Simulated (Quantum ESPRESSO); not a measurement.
**A series of runs on InAgSe2 (I-42d, 8 atoms in the cell)**

```cif
data_Ag4In4Se8
_chemical_formula_sum 'In4 Ag4 Se8'
_space_group_name_H-M_alt 'I-42d'
_space_group_IT_number 122
_space_group_name_Hall 'I -4 2bw'
_cell_length_a 6.13572
_cell_length_b 6.13572
_cell_length_c 11.92521
_cell_angle_alpha 90.000
_cell_angle_beta 90.000
_cell_angle_gamma 90.000
loop_
_atom_site_label
_atom_site_type_symbol
_atom_site_symmetry_multiplicity
_atom_site_Wyckoff_symbol
_atom_site_fract_x
_atom_site_fract_y
_atom_site_fract_z
_atom_site_occupancy
In1 In 4 b 0.00000 0.00000 0.50000 1
Ag1 Ag 4 a 0.00000 0.00000 0.00000 1
Se1 Se 8 d 0.25000 0.24385 0.37500 1
```
(The calculation used a cell of 8 atoms; values per cell refer to that cell.)

Base run A: PBE, GBRV 1.5 ultrasoft (PBE) pseudopotentials in Quantum ESPRESSO, self-consistent single point.

Its settings: ecutwfc = 40 Ry; ecutrho = 320 Ry; occupations = smearing; smearing = marzari-vanderbilt; degauss = 0.0073499 Ry; potentials = {In: in_pbe_v1.4.uspp.F.UPF, Ag: ag_pbe_v1.4.uspp.F.UPF, Se: se_pbe_v1.uspp.F.UPF}; K_POINTS = automatic 5 5 5 0 0 0; conv_thr = 1e-10 Ry; mixing_beta = 0.5.

The starting cell comes from a database of computed structures (which also holds hypothetical and non-ambient phases and stackings), without a prior relaxation at this level. The run gives no clean gap (levels at the Fermi energy touch, overlap or are partly filled at this smearing), which alone does not show that the compound is a metal.

A dash stands where there is no value to compare (another energy zero or no entropy term, no result, no spin, no clean gap, or a mesh too coarse for one). 

Run A gave: pressure (GPa) 1.08; largest force (eV/Å) 0.164.

Runs:
- B: vdw_corr: default → grimme-d2 [PBE-D2]
- C: vdw_corr: default → grimme-d3; dftd3_version: default → 3; dftd3_threebody: default → false [PBE-D3(0)]
- D: vdw_corr: default → grimme-d3; dftd3_version: default → 4; dftd3_threebody: default → false [PBE-D3(BJ)]
- E: vdw_corr: default → grimme-d3; dftd3_version: default → 4; dftd3_threebody: default → true [PBE-D3(BJ) with three-body term]

Q: What does run C change against A?

A: The pressure goes from 1.08 to -1.14 GPa and the largest force goes from 0.164 to 0.147 eV/Å.

Q: What does run B change against A?

A: The pressure goes from 1.08 to -1.84 GPa and the largest force moves little (0.164 to 0.159 eV/Å).

| run | pressure (GPa) | largest force (eV/Å) | dispersion energy (eV/atom) |
|---|---|---|---|
| A | 1.08 | 0.164 | – |
| B | -1.84 | 0.159 | -0.282 |
| C | -1.14 | 0.147 | -0.284 |
| D | -0.98 | 0.164 | -0.320 |
| E | -0.78 | 0.163 | -0.302 |
